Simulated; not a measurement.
# Several settings converged on HfO2 (Fm-3m, 3 atoms in the cell)

```xyz
3
Lattice="0.0000 2.5324 2.5324 2.5324 0.0000 2.5324 2.5324 2.5324 0.0000" Properties=species:S:1:pos:R:3 pbc="T T T"
Hf     0.0000     0.0000     0.0000
O      1.2662     1.2662     1.2662
O      3.7986     3.7986     3.7986
```

Base method: PBE (plane waves, PAW).

Base settings: basis.ecutwfc = 420 eV; kpoints.mp_grid.grid = 8 8 8; hamiltonian.xc = pbe; hamiltonian.pseudopotentials = {kind: paw} (the program's default PAW files); scf.occupations.method = fermi_dirac; scf.occupations.width = 0.02 eV.

Core times come from one kind of shared machine, to one figure; runs under 30 s give none.

**Zone-centre phonons against the mesh**

In this ladder: scf.occupations.method = fixed; scf.occupations.width = default; phonons.method = dfpt; phonons.dielectric = true; phonons.rigid_motions = translations.

Frequencies are those of the unrelaxed cell, without the LO-TO term of polar crystals.

Only quantities that move along the ladder and can be compared are tabulated.

| kpoints.mp_grid.grid | highest zone-centre frequency (cm⁻¹) | lowest optical frequency (cm⁻¹) | core time / last (rough) |
|---|---|---|---|
| 3 3 3 | 574.5 | 225.5 | – |
| 4 4 4 | 579.5 | 235.1 | – |
| 5 5 5 | 579.5 | 235.7 | 0.05 |
| 6 6 6 | 579.6 | 235.8 | 0.06 |
| 7 7 7 | 579.7 | 235.9 | 0.09 |
| 11 11 11 | 579.7 | 235.9 | 0.1 |
| 17 17 17 | 579.7 | 235.9 | 0.5 |
| 21 21 21 | 579.7 | 235.9 | 1 |

Coarsest kpoints.mp_grid.grid that holds the lowest optical frequency within 2 cm⁻¹ of the last step, with all finer ones: 4 4 4; the step before is off by 10 cm⁻¹.

Coarsest kpoints.mp_grid.grid that holds the highest zone-centre frequency within 1 cm⁻¹ of the last step, with all finer ones: 4 4 4; the step before is off by 5.2 cm⁻¹.

**The force threshold of a relaxation**

On HfO₂ (I4mm, 3 atoms in the cell): one atom moved by 0.15 angstrom.

In this ladder: relax = atoms.

The mesh stays at the base's, so the ladder's end is converged at best in this setting alone.

Only quantities that move along the ladder and can be compared are tabulated.

```tsv
relax.f_tol	largest force left (eV/Å)	relaxation steps
0.2 eV/Å	0.0131	3
0.1 eV/Å	0.0129	4
0.05 eV/Å	0.0129	4
0.03 eV/Å	0.0129	4
0.02 eV/Å	0.0129	4
0.005 eV/Å	0.0001	5
0.001 eV/Å	0.0001	6
```

Coarsest relax.f_tol that holds the largest force left within 0.01 eV/Å of the last step, with all finer ones: 0.005 eV/Å; the step before is off by 0.013 eV/Å.

On the base run: the starting cell has typed, rounded lattice constants, without a prior relaxation at this level. Its lattice was rescaled by up to half a per cent. In the base run, with a pressure of about 5 GPa the cell is away from its equilibrium volume at this level.

Keys are those of the program.
